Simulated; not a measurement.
The reference is PbI2 in the CdI2 type structure (space group P-3m1, No. 164; a = 4.560 Å, c = 7.054 Å). Axes: x lies along a and z along c of the hexagonal cell.

All numbers come from r2SCAN+rVV10, no spin-orbit coupling.

Strains are applied to the cell and any free atomic positions relax.

One change was made to it. Results:

| quantity | base | after |
|---|---|---|
| energy relative to the base (free energy F) | 0 meV/atom | 0.0 meV/atom |
| band gap | 2.58 eV | 2.59 eV |
| pressure (mean of the normal stresses, compression positive) | 0.00 GPa | -0.06 GPa |

Question: What was done to the base?
A. isotropic strain +0.15 %
B. strain tensor (xx, yy, zz, yz, xz, xy) = (+1.08, +0.64, +0.75, −2.16, −0.94, +1.92) %
C. isotropic strain −2.31 %
D. uniaxial strain ε_zz = +2.49 %
E. uniaxial strain ε_zz = +2.81 %

Answer: A, isotropic strain +0.15 %. For comparison, the energy relative to the base in the other runs: strain tensor (xx, yy, zz, yz, xz, xy) = (+1.08, +0.64, +0.75, −2.16, −0.94, +1.92) % gives +4.9 meV/atom; uniaxial strain ε_zz = +2.49 % gives +1.4 meV/atom; uniaxial strain ε_zz = +2.81 % gives +1.7 meV/atom; isotropic strain −2.31 % gives +11 meV/atom.

Spin-orbit coupling, missing from the scalar runs, can matter with I and Pb. Semilocal Kohn–Sham gaps tend to fall short of experiment. Stability against distortions was not tested.
